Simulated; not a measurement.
Take GaSe in the beta-GaS type structure (space group P6_3/mmc, No. 194; a = 3.769 Å, c = 15.960 Å; layered, stacked along the Cartesian z axis) as the base.

One thing is altered: the layers are restacked (two layers a cell, second shifted by a/√3 one way, start P-6m2; a/√3 is a third of the long diagonal of a hexagonal layer's cell, and shifts in brackets are in units of the in-plane vectors) and relaxed.

Levels (PAW): PBE-D3(BJ) (420 eV, spin-orbit coupling left out); r2SCAN (500 eV, spin-orbit coupling left out); HSE06 (420 eV, no spin-orbit coupling); PBE+SOC (420 eV, spin-orbit coupling included).

One geometry, relaxed with PBE-D3(BJ), under each level:

The valence-band top lists the three highest levels at Γ (Kramers pairs under SOC), from the VBM.

```csv
level,band gap,valence-band top at Γ,electron mass,hole mass
PBE-D3(BJ),0.81 eV,"0.00, -1.26, -1.26 eV",–,–
r2SCAN,…,–,–,–
HSE06,1.68 eV,–,–,–
PBE+SOC,0.79 eV,"0.00, -1.14, -1.27 eV","0.091 mₑ along c, 0.12 mₑ across (at Γ)","0.078 mₑ along c, 0.98 mₑ across (at Γ)"
```

Task: Give the withheld r2SCAN results.

Result: 
- r2SCAN, band gap: 1.30 eV

Single points use the geometry relaxed with PBE-D3(BJ). Differences between runs with and without spin-orbit coupling are approximate. Effective masses come from finite differences of ±0.01 Å⁻¹. No phonon test of stability was made.
